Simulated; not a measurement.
A 72-atom cell of Se on the Sn site (broken-bond start) in orthorhombic SnSe, charge −1, off equilibrium (a step of a relaxation). Calculation: PBE-D3(BJ), PAW (plane waves to 420 eV). 2×2×2 shifted k-points, spin-polarised from a moment of 1 μB. The relaxation began from the geometry relaxed at the charge before, with small random moves. Other starts of this defect can end lower.

```
72
Lattice="11.504 0.000 0.000 0.000 12.513 0.000 0.000 0.000 13.143" Properties=species:S:1:pos:R:3 pbc="T T T"
Se     1.713     0.511    -0.153
Sn     4.351     3.141     2.573
Sn     7.175     1.050     1.847
Sn    10.145     3.127     3.958
Se     1.622     3.197     2.411
Se     4.018     1.092     0.050
Se     7.384     3.135     4.266
Se     9.912     1.051     2.091
Sn     1.353     1.002     4.739
Sn     4.386     3.138     6.969
Sn     7.099     1.034     6.162
Sn    10.148     3.134     8.349
Se     1.647     3.142     6.616
Se     4.109     1.057     4.484
Se     7.381     3.135     8.647
Se     9.846     1.053     6.467
Sn     1.339     1.071     9.081
Sn     4.368     3.185    11.307
Sn     7.084     1.064    10.549
Sn    10.231     3.069    12.764
Se     1.658     3.133    10.991
Se     4.096     1.059     8.838
Se     7.421     3.111    13.037
Se     9.828     1.040    10.835
Sn     1.365     5.146     0.451
Sn     4.404     7.306     2.614
Sn     7.111     5.191     1.757
Sn    10.195     7.316     4.013
Se     1.646     7.318     2.254
Se     4.114     5.233     0.096
Se     7.399     7.313     4.274
Se     9.863     5.230     2.084
Sn     1.378     5.136     4.641
Sn     4.365     7.262     6.977
Sn     7.105     5.242     6.165
Sn    10.133     7.281     8.358
Se     1.662     7.282     6.832
Se     4.135     5.257     4.508
Se     7.366     7.286     8.660
Se     9.858     5.218     6.444
Sn     1.362     5.212     9.140
Sn     4.350     7.307    11.354
Sn     7.095     5.187    10.577
Sn    10.158     7.282    12.736
Se     1.618     7.320    11.040
Se     4.136     5.186     8.888
Se     7.385     7.306    13.020
Se     9.842     5.194    10.863
Sn     1.330     9.504     0.504
Sn     4.306    11.436     2.640
Sn     7.075     9.389     1.777
Sn    10.129    11.456     3.975
Se     1.603    11.308     2.641
Se     4.074     9.412     0.088
Se     7.339    11.464     4.269
Se     9.826     9.380     2.081
Sn     1.316     9.383     4.725
Sn     4.342    11.481     6.973
Sn     7.069     9.369     6.195
Sn    10.184    11.460     8.373
Se     1.607    11.462     6.649
Se     4.115     9.333     4.543
Se     7.398    11.480     8.653
Se     9.813     9.383     6.477
Sn     1.319     9.277     9.017
Sn     4.403    11.389    11.269
Sn     7.134     9.380    10.547
Sn    10.160    11.500    12.769
Se     1.621    11.516    10.891
Se     4.080     9.439     8.906
Se     7.365    11.483    13.031
Se     9.864     9.411    10.870
```

Which atoms (counted from 1) feel the largest forces, and how much energy is released by the end of this relaxation?


```
atom     Fx     Fy     Fz  size (eV/Å)
----  -----  -----  -----  -----------
Se1    0.00   0.29   0.64         0.70
Se69  -0.07  -0.47  -0.30         0.56
Se6   -0.15  -0.13   0.16         0.26
Se37  -0.05  -0.01  -0.23         0.24
Sn17   0.02   0.19  -0.10         0.22
Sn68  -0.19  -0.04  -0.09         0.21
```
Relaxation lowers the energy by 0.29 eV.
